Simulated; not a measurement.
Start of a relaxation of Rh-slab on GaN(0001), H below, bare-slab (a run towards one local minimum of the spacing) (layers strained to one cell):

```yaml
crystal:
  lattice:
    - [5.54332, 0.00000, 0.00000]
    - [-2.77166, 4.80066, 0.00000]
    - [0.00000, 0.00000, 33.79600]
  atoms:
    - { symbol: N, position: [0.33333, 0.33333, 0.29737] }
    - { symbol: N, position: [0.66667, 0.00000, 0.29737] }
    - { symbol: N, position: [0.00000, 0.66667, 0.29737] }
    - { symbol: Ga, position: [0.33333, 0.00000, 0.31721] }
    - { symbol: Ga, position: [0.66667, 0.66667, 0.31721] }
    - { symbol: Ga, position: [0.00000, 0.33333, 0.31721] }
    - { symbol: N, position: [0.33333, 0.00000, 0.37521] }
    - { symbol: N, position: [0.66667, 0.66667, 0.37521] }
    - { symbol: N, position: [0.00000, 0.33333, 0.37521] }
    - { symbol: Ga, position: [0.33333, 0.33333, 0.39504] }
    - { symbol: Ga, position: [0.66667, 0.00000, 0.39504] }
    - { symbol: Ga, position: [0.00000, 0.66667, 0.39504] }
    - { symbol: N, position: [0.33333, 0.33333, 0.45304] }
    - { symbol: N, position: [0.66667, 0.00000, 0.45304] }
    - { symbol: N, position: [0.00000, 0.66667, 0.45304] }
    - { symbol: Ga, position: [0.33333, 0.00000, 0.47288] }
    - { symbol: Ga, position: [0.66667, 0.66667, 0.47288] }
    - { symbol: Ga, position: [0.00000, 0.33333, 0.47288] }
    - { symbol: H, position: [0.33333, 0.33333, 0.26630] }
    - { symbol: H, position: [0.66667, 0.00000, 0.26630] }
    - { symbol: H, position: [0.00000, 0.66667, 0.26630] }
    - { symbol: Rh, position: [0.16667, 0.33333, 0.53945] }
    - { symbol: Rh, position: [0.16667, 0.83333, 0.53945] }
    - { symbol: Rh, position: [0.66667, 0.33333, 0.53945] }
    - { symbol: Rh, position: [0.66667, 0.83333, 0.53945] }
    - { symbol: Rh, position: [0.00000, 0.00000, 0.60420] }
    - { symbol: Rh, position: [0.00000, 0.50000, 0.60420] }
    - { symbol: Rh, position: [0.50000, 0.00000, 0.60420] }
    - { symbol: Rh, position: [0.50000, 0.50000, 0.60420] }
    - { symbol: Rh, position: [0.83333, 0.16667, 0.66895] }
    - { symbol: Rh, position: [0.83333, 0.66667, 0.66895] }
    - { symbol: Rh, position: [0.33333, 0.16667, 0.66895] }
    - { symbol: Rh, position: [0.33333, 0.66667, 0.66895] }
    - { symbol: Rh, position: [0.16667, 0.33333, 0.73369] }
    - { symbol: Rh, position: [0.16667, 0.83333, 0.73369] }
    - { symbol: Rh, position: [0.66667, 0.33333, 0.73369] }
    - { symbol: Rh, position: [0.66667, 0.83333, 0.73369] }
```

Calculation: PBE+D3(BJ) (plane waves to 420 eV, PAW). No spin–orbit coupling. Its k-point mesh 7×7×1, Fermi–Dirac width 0.05 eV. A dipole correction is on.

Held fixed: the whole cell; x and y of atoms 30, 31, 32, 33, 34, 35, 36, 37 are held; free forces relaxed under 0.02 eV/Å.

Task: What does it relax into, and how much energy is released?

Result: The energy falls by 0.601 eV, and the end has space group P3, which the start had and the run cannot lower; the largest move of an atom within the cell is 0.105 Å (Rh23).

```yaml
crystal:
  lattice:
    - [5.54332, 0.00000, 0.00000]
    - [-2.77166, 4.80066, 0.00000]
    - [0.00000, 0.00000, 33.79600]
  atoms:
    - { symbol: N, position: [0.33334, 0.33334, 0.29690] }
    - { symbol: N, position: [0.66666, 0.00001, 0.29690] }
    - { symbol: N, position: [0.99999, 0.66666, 0.29690] }
    - { symbol: Ga, position: [0.33334, 0.00001, 0.31730] }
    - { symbol: Ga, position: [0.66667, 0.66666, 0.31730] }
    - { symbol: Ga, position: [0.99999, 0.33333, 0.31730] }
    - { symbol: N, position: [0.33339, 0.00007, 0.37341] }
    - { symbol: N, position: [0.66668, 0.66661, 0.37341] }
    - { symbol: N, position: [0.99993, 0.33332, 0.37341] }
    - { symbol: Ga, position: [0.33305, 0.33333, 0.39528] }
    - { symbol: Ga, position: [0.66667, 0.99971, 0.39528] }
    - { symbol: Ga, position: [0.00029, 0.66695, 0.39528] }
    - { symbol: N, position: [0.33194, 0.33331, 0.45151] }
    - { symbol: N, position: [0.66669, 0.99863, 0.45151] }
    - { symbol: N, position: [0.00137, 0.66806, 0.45151] }
    - { symbol: Ga, position: [0.33956, 0.00615, 0.47447] }
    - { symbol: Ga, position: [0.66658, 0.66044, 0.47447] }
    - { symbol: Ga, position: [0.99385, 0.33342, 0.47447] }
    - { symbol: H, position: [0.33335, 0.33334, 0.26653] }
    - { symbol: H, position: [0.66666, 0.00001, 0.26653] }
    - { symbol: H, position: [0.99999, 0.66665, 0.26653] }
    - { symbol: Rh, position: [0.16698, 0.33283, 0.54255] }
    - { symbol: Rh, position: [0.16585, 0.83302, 0.54255] }
    - { symbol: Rh, position: [0.66667, 0.33333, 0.53999] }
    - { symbol: Rh, position: [0.66717, 0.83415, 0.54255] }
    - { symbol: Rh, position: [0.00000, 0.00000, 0.60605] }
    - { symbol: Rh, position: [0.99874, 0.49527, 0.60556] }
    - { symbol: Rh, position: [0.49653, 0.00126, 0.60556] }
    - { symbol: Rh, position: [0.50473, 0.50347, 0.60556] }
    - { symbol: Rh, position: [0.83333, 0.16667, 0.66870] }
    - { symbol: Rh, position: [0.83333, 0.66667, 0.66870] }
    - { symbol: Rh, position: [0.33333, 0.16667, 0.66870] }
    - { symbol: Rh, position: [0.33333, 0.66667, 0.66839] }
    - { symbol: Rh, position: [0.16667, 0.33333, 0.73128] }
    - { symbol: Rh, position: [0.16667, 0.83333, 0.73128] }
    - { symbol: Rh, position: [0.66667, 0.33333, 0.73139] }
    - { symbol: Rh, position: [0.66667, 0.83333, 0.73128] }
```
